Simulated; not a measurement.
MgSe: response to strain

The parent structure is MgSe in the rock salt structure (space group Fm-3m, No. 225; a = 5.4733 Å). Axes: x, y, z lie along the cube axes.

Strains are applied to the cell and any free atomic positions relax; under biaxial strain the out-of-plane vector relaxes too.

All numbers come from r2SCAN, no spin-orbit coupling, earlier PAW set.

| variant | band gap | gap character | volume per atom |
|---|---|---|---|
| base | 2.48 eV | indirect, Γ → X | 20.50 Å³ |
| biaxial strain +2.61 %, plane normal [001], relaxed out of plane | 2.25 eV | indirect, Γ → M | 21.26 Å³ |
| biaxial strain +4.98 %, plane normal [001], relaxed out of plane | 2.09 eV | indirect, Γ → M | [?] |
| biaxial strain −4.10 %, plane normal [111], relaxed out of plane | 2.29 eV | indirect, Γ → F | [?] |
| biaxial strain +2.17 %, plane normal [111], relaxed out of plane | 2.21 eV | indirect, Γ → F | 21.15 Å³ |
| isotropic strain −4.33 % | [?] | indirect, Γ → X | 17.95 Å³ |
| isotropic strain −1.32 % | 2.55 eV | indirect, Γ → X | 19.69 Å³ |
| isotropic strain +5.85 % | 2.17 eV | indirect, Γ → X | 24.31 Å³ |
| uniaxial strain ε_yy = +3.05 % | 2.30 eV | indirect, Γ → X | 21.12 Å³ |
| tensor shear ε_yz = −3.66 % | 1.95 eV | indirect, Γ → X | 20.47 Å³ |

Question: Complete the table.

Answer: 
- biaxial strain +4.98 %, plane normal [001], relaxed out of plane, volume per atom: 21.98 Å³
- biaxial strain −4.10 %, plane normal [111], relaxed out of plane, volume per atom: 19.26 Å³
- isotropic strain −4.33 %, band gap: 2.71 eV

No phonon test of stability was made. Labels are those of the standard path for the cell's own space group.
